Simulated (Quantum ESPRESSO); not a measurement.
Worked example: self-consistent single point of MoSeS (Amm2, 6 atoms in the cell) in Quantum ESPRESSO

Level of theory: PBEsol, PSlibrary PAW (PBE) pseudopotentials (plane waves; Quantum ESPRESSO).

Input as run:

```fortran
&control
    calculation = 'scf'
    prefix = 'MoSeS'
    outdir = './tmp/'
    pseudo_dir = './'
    verbosity = 'high'
    tprnfor = .true.
    tstress = .true.
/
&system
    ibrav = 0
    nat = 6
    ntyp = 3
    ecutwfc = 55
    ecutrho = 330
    occupations = 'fixed'
    nbnd = 30
    input_dft = 'pbesol'
/
&electrons
    conv_thr = 1.0d-9
    mixing_beta = 0.7
/
ATOMIC_SPECIES
Mo    95.9500  Mo.pbe-spn-kjpaw_psl.1.0.0.UPF
Se    78.9710  Se.pbe-n-kjpaw_psl.1.0.0.UPF
S     32.0600  S.pbe-n-kjpaw_psl.1.0.0.UPF
ATOMIC_POSITIONS crystal
Mo    0.0000000000    0.5559300000    0.5559300000
Mo    0.5000000000    0.3329500000    0.3329500000
Se    0.5865700000    0.6662500000    0.6662500000
Se    0.4134300000    0.6662500000    0.6662500000
S     0.0789000000    0.2226000000    0.2226000000
S     0.9211000000    0.2226000000    0.2226000000
K_POINTS automatic
1 7 7  0 0 0
CELL_PARAMETERS angstrom
  19.3987400000     0.0000000000     0.0000000000
   0.0000000000     1.6244850000     2.8139800000
   0.0000000000    -1.6244850000     2.8139800000
```

Output (repeated stretches shortened):

```
     file Mo.pbe-spn-kjpaw_psl.1.0.0.UPF: wavefunction(s)  4S 4D renormalized
     file Se.pbe-n-kjpaw_psl.1.0.0.UPF: wavefunction(s)  4S renormalized
     file S.pbe-n-kjpaw_psl.1.0.0.UPF: wavefunction(s)  3S 3P renormalized

     Message from routine setup:
     using ibrav=0 with symmetry is DISCOURAGED, use correct ibrav instead
     G-vector sticks info
     --------------------
     sticks:   dense  smooth     PW     G-vecs:    dense   smooth      PW
     Sum        5905    3949   1229               121197    66143   11455

     bravais-lattice index     =            0
     lattice parameter (alat)  =      36.6583  a.u.
     unit-cell volume          =    1196.8420 (a.u.)^3
     number of atoms/cell      =            6
     number of atomic types    =            3
     number of electrons       =        52.00
     number of Kohn-Sham states=           30
     kinetic-energy cutoff     =      55.0000  Ry
     charge density cutoff     =     330.0000  Ry
     scf convergence threshold =      1.0E-09
     mixing beta               =       0.7000
     number of iterations used =            8  plain     mixing
     Exchange-correlation= PBESOL
                           (   1   4  10   8   0   0   0)

     crystal axes: (cart. coord. in units of alat)
               a(1) = (   1.000000   0.000000   0.000000 )
               a(2) = (   0.000000   0.083742   0.145060 )
               a(3) = (   0.000000  -0.083742   0.145060 )

     reciprocal axes: (cart. coord. in units 2 pi/alat)
               b(1) = (  1.000000  0.000000 -0.000000 )
               b(2) = ( -0.000000  5.970735  3.446851 )
               b(3) = (  0.000000 -5.970735  3.446851 )

     ./Mo.pbe-spn-kjpaw_psl.1.0.0.UPF
     Pseudo is Projector augmented-wave + core cor, Zval = 14.0
     Shape of augmentation charge: PSQ
     Using radial grid of 1229 points,  6 beta functions with:
     Q(r) pseudized with 0 coefficients

   [... lines left out ...]
         6        S      tau(   6) = (   0.9211000   0.0000000   0.0645807  )

   Crystallographic axes

     site n.     atom                  positions (cryst. coord.)
         1        Mo     tau(   1) = (  0.0000000  0.5559300  0.5559300  )
         2        Mo     tau(   2) = (  0.5000000  0.3329500  0.3329500  )
         3        Se     tau(   3) = (  0.5865700  0.6662500  0.6662500  )
         4        Se     tau(   4) = (  0.4134300  0.6662500  0.6662500  )
         5        S      tau(   5) = (  0.0789000  0.2226000  0.2226000  )
         6        S      tau(   6) = (  0.9211000  0.2226000  0.2226000  )

     number of k points=    16
                       cart. coord. in units 2pi/alat
        k(    1) = (   0.0000000   0.0000000   0.0000000), wk =   0.0408163
        k(    2) = (   0.0000000  -0.8529622   0.4924073), wk =   0.1632653
        k(    3) = (   0.0000000  -1.7059244   0.9848146), wk =   0.1632653
   [... 13 lines left out ...]

     Dense  grid:   121197 G-vectors     FFT dimensions: ( 216,  36,  36)

     Smooth grid:    66143 G-vectors     FFT dimensions: ( 180,  30,  30)

     Initial potential from superposition of free atoms

     starting charge      51.9981, renormalised to      52.0000
     Self-consistent Calculation

     iteration #  1     ecut=    55.00 Ry     beta= 0.70
     Davidson diagonalization with overlap

---- Real-time Memory Report at c_bands before calling an iterative solver
           439 MiB given to the printing process from OS
           147 MiB allocation reported by mallinfo(arena+hblkhd)
------------------
     ethr =  1.00E-02,  avg # of iterations =  2.0

     Threshold (ethr) on eigenvalues was too large:
     Diagonalizing with lowered threshold

     Davidson diagonalization with overlap

---- Real-time Memory Report at c_bands before calling an iterative solver
           519 MiB given to the printing process from OS
           175 MiB allocation reported by mallinfo(arena+hblkhd)
------------------
     ethr =  6.25E-04,  avg # of iterations =  2.0

     total energy              =   -1221.51694891 Ry
     estimated scf accuracy    <       0.36597121 Ry

     iteration #  2     ecut=    55.00 Ry     beta= 0.70
     Davidson diagonalization with overlap

   [... lines left out ...]
------------------
     ethr =  7.04E-04,  avg # of iterations =  8.7

     total energy              =   -1219.90023530 Ry
     estimated scf accuracy    <      72.58327436 Ry

   [... 13 blocks of this kind left out ...]

     iteration # 17     ecut=    55.00 Ry     beta= 0.70
     Davidson diagonalization with overlap

---- Real-time Memory Report at c_bands before calling an iterative solver
           550 MiB given to the printing process from OS
           203 MiB allocation reported by mallinfo(arena+hblkhd)
------------------
     ethr =  7.34E-11,  avg # of iterations =  2.0

     total energy              =   -1221.71772013 Ry
     estimated scf accuracy    <          9.2E-09 Ry

     iteration # 18     ecut=    55.00 Ry     beta= 0.70
     Davidson diagonalization with overlap

---- Real-time Memory Report at c_bands before calling an iterative solver
           550 MiB given to the printing process from OS
           203 MiB allocation reported by mallinfo(arena+hblkhd)
------------------
     ethr =  1.78E-11,  avg # of iterations =  3.8
     End of self-consistent calculation

          k = 0.0000 0.0000 0.0000 (  8313 PWs)   bands (ev):

   -56.6770 -55.7913 -30.8171 -30.6782 -30.6781 -30.0183 -29.7780 -29.7778
    -9.7997  -9.5157  -8.5070  -8.4064  -1.3388  -0.7155   1.3553   1.3563
     2.4725   2.4730   2.6437   2.8291   2.8300   2.8502   3.8593   3.8612
     4.3867   4.4578   6.7720   6.7727   7.1109   7.1117

     occupation numbers
     1.0000   1.0000   1.0000   1.0000   1.0000   1.0000   1.0000   1.0000
     1.0000   1.0000   1.0000   1.0000   1.0000   1.0000   1.0000   1.0000
     1.0000   1.0000   1.0000   1.0000   1.0000   1.0000   1.0000   1.0000
     1.0000   1.0000   0.0000   0.0000   0.0000   0.0000

          k = 0.0000-0.8530 0.4924 (  8243 PWs)   bands (ev):

   -56.6713 -55.7857 -30.8055 -30.7374 -30.6917 -30.0062 -29.8361 -29.7913
    -9.5280  -9.2227  -8.3419  -8.3045  -1.0499  -0.3674   0.8136   1.4959
     1.6422   2.0760   2.1295   2.2398   3.1219   3.1807   3.4219   3.9122
     4.1306   4.3698   6.5726   6.5994   6.8110   7.1508

     occupation numbers
     1.0000   1.0000   1.0000   1.0000   1.0000   1.0000   1.0000   1.0000
     1.0000   1.0000   1.0000   1.0000   1.0000   1.0000   1.0000   1.0000
     1.0000   1.0000   1.0000   1.0000   1.0000   1.0000   1.0000   1.0000
     1.0000   1.0000   0.0000   0.0000   0.0000   0.0000

   [... 14 blocks of this kind left out ...]

     highest occupied, lowest unoccupied level (ev):     4.7306    5.8106

!    total energy              =   -1221.71772013 Ry
     estimated scf accuracy    <          7.1E-10 Ry

     The total energy is the sum of the following terms:
     one-electron contribution =    -572.01514471 Ry
     hartree contribution      =     301.55612518 Ry
     xc contribution           =     -61.56061207 Ry
     ewald contribution        =     -20.99611323 Ry
     one-center paw contrib.   =    -868.70197529 Ry
      -> PAW hartree energy AE =     208.48062230 Ry
      -> PAW hartree energy PS =    -207.20776427 Ry
      -> PAW xc energy AE      =    -923.92947100 Ry
      -> PAW xc energy PS      =      53.95463768 Ry
      -> total E_H with PAW    =     302.82898321 Ry
      -> total E_XC with PAW   =    -931.53544539 Ry

     convergence has been achieved in  18 iterations

     Forces acting on atoms (cartesian axes, Ry/au):

     atom    1 type  1   force =     0.00000000    0.00000000   -0.00000999
     atom    2 type  1   force =     0.00000000    0.00000000   -0.00010215
     atom    3 type  2   force =    -0.00334071    0.00000000    0.00005165
     atom    4 type  2   force =     0.00334071    0.00000000    0.00005165
     atom    5 type  3   force =    -0.00477762    0.00000000    0.00000442
     atom    6 type  3   force =     0.00477762    0.00000000    0.00000442

     Total force =     0.008245     Total SCF correction =     0.000065

          total   stress  (Ry/bohr**3)                   (kbar)     P=      -19.65
  -0.00005585   0.00000000   0.00000000           -8.22        0.00        0.00
   0.00000000  -0.00017217   0.00000000            0.00      -25.33        0.00
   0.00000000   0.00000000  -0.00017271            0.00        0.00      -25.41

   JOB DONE.
```

The run converged in 18 iterations. The 7 × 7 in-plane mesh misses the K point, near which the band edges of such layers lie, so the highest occupied and lowest unoccupied levels printed give only an upper bound on the gap at this level.

The cell is a hypothetical stack of alternating MoS2 and MoSe2 layers, set much further apart than in the bulk layered crystals; no layer mixes S and Se. It comes from a database of computed structures (which also holds hypothetical and non-ambient phases and stackings), without a prior relaxation at this level.

Cost on one core of a shared machine: roughly 90 s.
